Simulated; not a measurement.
Take WSe2 in the 2H-MoS2 type structure (space group P6_3/mmc, No. 194; a = 3.231 Å, c = 12.411 Å; layered, stacked along the Cartesian z axis) as the base.

Now apply this change: a hydrostatic pressure of 7 GPa.

Levels (PAW): PBEsol-D3(BJ) (420 eV, no SOC); r2SCAN (500 eV, scalar-relativistic without spin-orbit coupling); HSE06 (420 eV, no SOC).

One geometry, relaxed with PBEsol-D3(BJ), under each level:

| level | band gap | lowest conduction level above the VBM at special points |
|---|---|---|
| PBEsol-D3(BJ) | 0.40 eV | K 0.91 eV; H 1.53 eV; M 2.03 eV; L 2.38 eV |
| r2SCAN | … | … |
| HSE06 | 0.81 eV | K 1.41 eV; H 1.98 eV; M 2.62 eV; Γ 3.09 eV |

Q: Give the withheld r2SCAN results.

A: 
- r2SCAN, band gap: 0.55 eV
- r2SCAN, lowest conduction level above the VBM at special points: K 1.12 eV; H 1.63 eV; M 2.24 eV; L 2.50 eV

Single points use the geometry relaxed with PBEsol-D3(BJ). Their cutoffs differ, which shifts pressures a little. The hybrid gap comes from the SCF mesh plus the semilocal run's edge points and a few special points and is an upper bound. With W present, leaving out spin-orbit coupling can change the band edges. Load acts through the strain it causes; cell and atoms are relaxed under it. No phonon test of stability was made. No other phases were tried under pressure.
